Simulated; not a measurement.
# Relaxation of the atoms of a (100) slab of FePt (cut from a parent of space group no. 123; 8 atoms in the cell) at several settings

```xyz
8
Lattice="2.7588 0.0000 0.0000 0.0000 3.7796 0.0000 0.0000 0.0000 23.5480" Properties=species:S:1:pos:R:3 pbc="T T T"
Fe     0.0000     0.0000     8.3640
Fe     0.0000     0.0000    11.0920
Fe     0.0000     0.0000    13.8200
Fe     0.0000     0.0000    16.5480
Pt     1.3794     1.8898     7.0000
Pt     1.3794     1.8898     9.7280
Pt     1.3794     1.8898    12.4560
Pt     1.3794     1.8898    15.1840
```
Moments meant for the start (each program seeds them in its own way; μB, in the order of the atoms Fe Fe Fe Fe Pt Pt Pt Pt): 4.0 4.0 4.0 4.0 0.0 0.0 0.0 0.0.

Base: PBE, PAW files. Its settings: kpoints.mp_grid.grid = 11 8 1; hamiltonian.xc = pbe; hamiltonian.pseudopotentials = {kind: paw} (the program's default PAW files); magnetization.spin_polarized = true; scf.occupations.method = fermi_dirac; scf.occupations.width = 0.1 eV; efield.axis = 3; efield.dipole_correction = true.

Each line gives the change from the base single point and the result:

- atoms moved at random; relax: default → atoms; relax.f_tol: default → 0.005 eV/Å: relaxation steps 8; free energy against the base single point -31.7 meV/atom.
- atoms moved at random; relax: default → atoms; relax.f_tol: default → 0.03 eV/Å: largest force (vector length) 0.011 eV/Å; relaxation steps 5; free energy against the base single point -31.7 meV/atom.
- atoms moved at random; relax: default → atoms; relax.f_tol: default → 0.1 eV/Å: largest force (vector length) 0.011 eV/Å; relaxation steps 4; free energy against the base single point -31.7 meV/atom.

The starting cell comes from a database of computed structures (which also holds hypothetical and non-ambient phases and stackings), without a prior relaxation at this level. The slab is cut from that crystal, and its faces are unrelaxed. Its lattice was rescaled in the plane by a random factor within 2.5 % of one. The magnetic order is the one reached from the typed start; others were not searched systematically. In the base run, forces exceed 1 eV/Å.

These are the values that this program gave, and no reference: magnetic slabs can end in a higher state.

Keys are those of the program.
